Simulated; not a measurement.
**FeS2, pressure series**

Start from FeS$_{2}$ (space group Pa-3, No. 205; a = 5.404 Å; non-magnetic).

Cell and atoms are relaxed at each pressure.

Level of theory: r2SCAN (plane waves to 500 eV, PAW, no spin-orbit coupling), earlier PAW set.

Notes on the quantities. band gap: an upper bound: an edge found on the path is not a true extremum; the base alone.

```csv
variant,density,shortest interatomic distance,band gap
base,5.05 g/cm³,4.068 bohr,0.93 eV
pressure 4.5 GPa,5.19 g/cm³,4.046 bohr,0.87 eV
pressure 9 GPa,5.31 g/cm³,4.026 bohr,0.83 eV
pressure 15 GPa,5.47 g/cm³,4.001 bohr,0.77 eV
pressure 22.5 GPa,5.64 g/cm³,3.971 bohr,0.72 eV
pressure 30 GPa,[?],[?],0.67 eV
```

### Question
Complete the table.

### Answer

- pressure 30 GPa, density: 5.80 g/cm³
- pressure 30 GPa, shortest interatomic distance: 3.946 bohr

Load acts through the strain it causes; cell and atoms are relaxed under it. No phonon test of stability was made. No other phases were tried under pressure. Starting moments died away, wholly or in part, for the base; another magnetic solution may exist. All final runs are without spin polarisation.

The program is a quantum-chemistry and plane-wave code.
